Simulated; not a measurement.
**H on the 1x1 (100) surface of rock-salt TiC (cut with top plane C + Ti), one in a 2x2 cell, started at the site 'top C'**

Host crystal: rock-salt TiC, a metal or without a clear band gap (PBE).

Method: r2SCAN, at the PBE geometry (plane waves to 500 eV, PAW).

Set-up: 33 atoms, 6.6 Å thick at the start under the adsorbate (thin: gaps and levels are the slab's own); mesh 5x5x1; 0.1 eV smearing; dipole correction on; single point; on the structure that PBE left under its start's symmetry; no spin, no spin-orbit, no U, no dispersion correction. At the end it is bonded to C. In PBE it is, or lies within 0.03 eV of, the lowest of the starts that converged; the order may differ at this level.

```
Item                                                                                                                     Result
--------------------------------------------------------------------------------------  ---------------------------------------
adsorption energy against ½ H2(g) at the same level                                                                    -0.51 eV
work function of the top face                                                                                           3.78 eV
change of the work function                                                                                            -0.73 eV
change of the step from the bottom to the top vacuum level, against the clean slab                                     -0.72 eV
height of the binding atom over the mean of the host atoms within 0.3 Å of the top one                                  1.243 Å
nearest host atoms of the binding atom                                                  C at 1.12 Å, Ti at 2.57 Å, Ti at 2.57 Å
cost                                                                                              very roughly 120 core-seconds
```

A negative adsorption energy means that the adsorbate is more stable on the surface than in its reference.
